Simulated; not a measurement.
A user runs the unnamed code on a (100) slab of BAs (cut from a parent of space group no. 216; 12 atoms in the cell) and asks whether the run is sound. The aim is a self-consistent single point with DFT, revPBE, plane waves, PAW files made with PBE.

Cell that was meant: a = 3.4817 Å, b = 4.9238 Å, c = 23.2530 Å, α = 90.00°, β = 90.00°, γ = 135.00°.

Part of the input:

Unnamed-code input:
```yaml
    - { symbol: B, position: [0.500000, 0.000000, 0.629532] }
    - { symbol: B, position: [0.500000, 0.500000, 0.733161] }
kpoints:
  mp_grid: { grid: [7, 7, 4] }
hamiltonian:
  xc: revpbe
  pseudopotentials: { paw: { folder: ./paw }, kind: paw }
```

The program printed (abridged):

```
WARN basis.ecutwfc = 420 eV, the default
WARN dft: RAYON_NUM_THREADS=1 ignored (pool sized by the plan → 1); use --threads N
   [... lines left out ...]
PAW frozen core: B, regenerated for the run's functional, and the local potential with it
Initial density: superposition of atomic densities (neutral atoms: chi_scale 0, normalization atom)
Initial wavefunctions: pseudopotential atomic-orbital guess
Eigensolver: davidson
Functional: x = revpbe(κ = 1.245, μ = 0.2195149727645171), c = pbe(β = 0.06672455060314922)
SCF iter   1: F=—  HF=-30100.594731 eV  |F-HF|=—  |Δ(HF+E_count)|=         —  Δρ=5.06e-2  dr2=1.31e1  ethr=3.10e-3  ⟨swp⟩=6.0  Hψ=11719  notcnv=0
all-band conjugate gradients solve this SCF's bands
preconditioner: auto → LDOS
SCF iter   2: F=—  HF=-30101.315323 eV  |F-HF|=—  |Δ(HF+E_count)|=   7.21e-1  S|Δr|=    0.00e0  Δρ=4.56e-2  dr2=4.05e1  ethr=3.10e-3  ⟨swp⟩=4.0  Hψ=6147  notcnv=0  defer=264  recentre
   [... lines left out ...]
SCF iter  11: F=—  HF=-30098.038785 eV  |F-HF|=—  |Δ(HF+E_count)|=   2.84e-8  S|Δr|=    0.00e0  Δρ=1.25e-5  dr2=2.01e-6  ethr=1.07e-8  ⟨swp⟩=2.0  Hψ=3765  notcnv=0  defer=210
SCF iter  12: F=—  HF=-30098.038785 eV  |F-HF|=—  |Δ(HF+E_count)|=   8.74e-8  S|Δr|=    0.00e0  Δρ=5.47e-6  dr2=3.74e-7  ethr=1.86e-9  ⟨swp⟩=2.0  Hψ=3664  notcnv=0  defer=210
SCF iter  13: F=-30098.038785 eV  HF=-30098.038785 eV  |F-HF|=1.30e-8  |Δ(HF+E_count)|=   1.88e-8  S|Δr|=    0.00e0  Δρ=2.07e-6  dr2=3.15e-8  ethr=9.26e-11  ⟨swp⟩=14.5  Hψ=16056  notcnv=0
SCF 1 converged in 13 iterations: F = -30098.038785 eV  dr2 = 3.15e-8
Stability not checked (fill_not_monotonic)
Free energy (F): -30098.038785 eV
Internal energy: -30098.016984 eV  (E = F + TS)
E sigma→0 (E₀):  -30098.031518 eV
Entropy (-TS):   -0.021801 eV (-1.817 meV/atom)
Fermi energy:    3.868053 eV
--- Forces (eV/Å), atoms counted from 1 ---
  atom   1  As     0.00000000     0.00000000    -0.17578145
  atom   2  As     0.00000000     0.00000000    -1.14825591
  atom   3  As     0.00000000     0.00000000     0.08807007
   [... lines left out ...]
  atom  12  B      0.00000000     0.00000000    -0.02267598
--- Stress (GPa, compression-positive) ---
       -4.325406       0.000000       0.000000
        0.000000      -3.720555       0.000000
        0.000000       0.000000      -1.687181
  P = ⅓ Tr σ = -3.2444 GPa (-32.444 kbar)
  The stress holds the Pulay correction. Without it, at fixed plane waves, as pw.x and ABINIT print it: P = -3.2853 GPa
```

Q: Is anything amiss in this input, and did it matter?

A: The results can be used. The input holds k-points along the vacuum direction, which can do harm: bands are flat across a wide vacuum, so extra points there mostly cost time. Here it did none. The run converged in 13 iterations, and against the sound input the free energy is nearly the same (within 1 meV/atom) and the largest force stays at 1.221 eV/Å.

The sound input it was made from differs as follows (other fixes are possible):
```diff
-  mp_grid: { grid: [7, 7, 4] }
+  mp_grid: { grid: [7, 7, 1] }
```

With that input, the run converged in 13 iterations: free energy E − TS (on the zero of these files) -30098.0388 eV; Fermi level (on the code's own zero) 3.87 eV; pressure averaged over the cell with its vacuum -3.24 GPa; largest force (vector length) 1.221 eV/Å (DFT, revPBE, plane waves, PAW files made with PBE).

On the sound input: the starting cell comes from a database of computed structures (which also holds hypothetical and non-ambient phases and stackings), without a prior relaxation at this level. The slab is cut from that crystal, and its faces are unrelaxed. Its lattice was rescaled in the plane by a random factor within 2.5 % of one. Spin polarisation is off, though cut faces can carry moments; the slab shows no gap. The two faces of this cut differ, and no dipole correction was used. Forces in this geometry exceed 1 eV/Å.
